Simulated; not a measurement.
What tensor shear ε_xy = +2.00 % does to Nb

The parent structure is Nb in the bcc (W type) structure (space group Im-3m, No. 229; a = 3.311 Å; relaxed with 0.1 eV smearing). Axes: x, y, z lie along the cube axes.

Modification: a pure shear with ε_xy = ε_yx = 0.0200; the atoms relax in the strained cell.

Calculations: plane-wave PAW DFT at the PBE level (unnamed code 420 eV), scalar-relativistic without spin-orbit coupling. k-mesh 28×28×28 (Γ-centred); smearing 0.1 eV (Fermi–Dirac).

```tsv
quantity	base	changed	shift
volume per atom	18.16 Å³	18.15 Å³	-0.01 Å³
space group	Im-3m (No. 229)	Fmmm (No. 69)	–
energy relative to the base (free energy F)	0 meV/atom	+1.4 meV/atom	+1.4 meV/atom
pressure (mean of the normal stresses, compression positive)	0.0 GPa	0.1 GPa	+0.1 GPa
band gap	zero	zero	–
stress (xx, yy, zz, yz, xz, xy; compression positive)	–	(0.0, 0.0, 0.2, 0.0, 0.0, -0.6) GPa	–
```

Final structure:

```yaml
crystal:
  lattice:
    - [-1.62262, 1.62262, 1.65574]
    - [1.62262, -1.62262, 1.65574]
    - [1.68885, 1.68885, -1.65574]
  atoms:
    - { symbol: Nb, position: [0.00000, 0.00000, 0.00000] }
```

Cost of the whole job for the changed cell (relaxation, final SCF and bands): very roughly 70 core-seconds.

Stability against distortions was not tested. The final runs are not spin-polarised.
